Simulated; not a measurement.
CsCl-type ScAg, treated with PBE (PAW).

Settings: plane-wave cutoff 520 eV, no spin polarisation, scalar-relativistic PAW data made under PBE.

Computed at the level's own relaxed cell.

### Question
What does this level give for the equilibrium lattice constant a?

### Answer

- equilibrium lattice constant a = 3.438 Å

Cost on a shared machine: about 30 core-seconds (a rough figure).

The program is a first-principles code.
